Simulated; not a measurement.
An input (PBE (PAW, spin-orbit coupling left out)):

Input:
```yaml
crystal:
  lattice:
    - [2.7876089583, 0, 0]
    - [-0.9292029861, 2.6281829302, 0]
    - [0.9292029861, 1.3140914651, 2.2385925994]
  atoms:
    - { symbol: W, position: [0, 0, 0] }
basis: { ecutwfc: 420, ecutrho_ratio: 4, xc_grid: 2, fft_grid_basis: typed }
kpoints: { mp_grid: { grid: [20, 20, 20] } }
hamiltonian:
  xc: pbe
  dispersion: none
  pseudopotentials: { kind: paw }
scf: { occupations: { method: fermi_dirac, width: 0.05 } }
relax: { f_tol: 0.005, max_steps: 50, cell: { stress_tol: 0.01, fix: [a, b, gamma] } }
output: { forces: true, stress: true }
checkpoint: { write: state.ck, write_every: 1000 }
```

Q: Which symmetry and how many k-points will the program report, and about how many plane waves at Γ?

A: Space group Fmmm (ITA 69) with 8 operations, k-points 1166 of 8000, and 321 plane waves at Γ.

Q: And the final pressure?

A: -3.83 GPa (compression positive).

The cells carry an imposed strain or load. No phonon test of stability was made. All final runs are without spin polarisation. The cell was made from W in the bcc (W type) structure (space group Im-3m, No. 229) by this change: biaxial strain +1.11 %, plane normal [110], relaxed out of plane.
